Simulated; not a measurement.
## What Cr on a Ag site (arrangement B) does to Ag

Take a 12-atom supercell of Ag in the fcc (Cu type) structure (space group Fm-3m, No. 225; a = 4.1486 Å) at its relaxed geometry as the base.

Perturbation: a neutral Cr on a Ag site (arrangement B), atoms relaxed at fixed cell, starting from a slightly rattled geometry.

Calculations: PBE (PAW, without spin-orbit coupling). k-mesh 7×5×7 (Γ-centred); smearing 0.05 eV (Fermi–Dirac).

```tsv
quantity	base	changed	shift
pressure	0.0 GPa	-0.6 GPa	-0.6 GPa
largest displacement of a host atom from its site in the perfect cell	–	0.01 Å	–
mean distance from the defect site to its nearest host atoms	2.93 Å	2.92 Å	-0.01 Å
```

Final structure:

```xyz
12
Lattice="0.0000 4.1486 4.1486 4.1486 -4.1486 4.1486 4.1486 4.1486 0.0000" Properties=species:S:1:pos:R:3 pbc="T T T"
Cr    -0.0050    -0.0026    -0.0002
Ag     2.0693     2.0722     0.0002
Ag     2.0592    -0.0010     2.0646
Ag     4.1422     2.0825     2.0646
Ag     4.1426    -0.0012     4.1480
Ag     6.2279     2.0622     4.1502
Ag    -0.0054     2.0722     2.0737
Ag     2.0689     4.1465     2.0741
Ag     2.0585     2.0826     4.1477
Ag     4.1439     4.1456     4.1494
Ag     4.1448     2.0621     6.2336
Ag     6.2280     4.1456     6.2333
```

Cost of the whole job for the changed cell (relaxation, final SCF and bands): roughly 23 core-minutes.

Other magnetic orders, which the real material may have, were not ruled out. In so small a cell the defect repeats every few ångströms: this is an ordered compound, not a dilute defect. The defect cell is spin-polarised and ends with 4.4 μB, a fractional moment that hangs on the mesh and smearing.
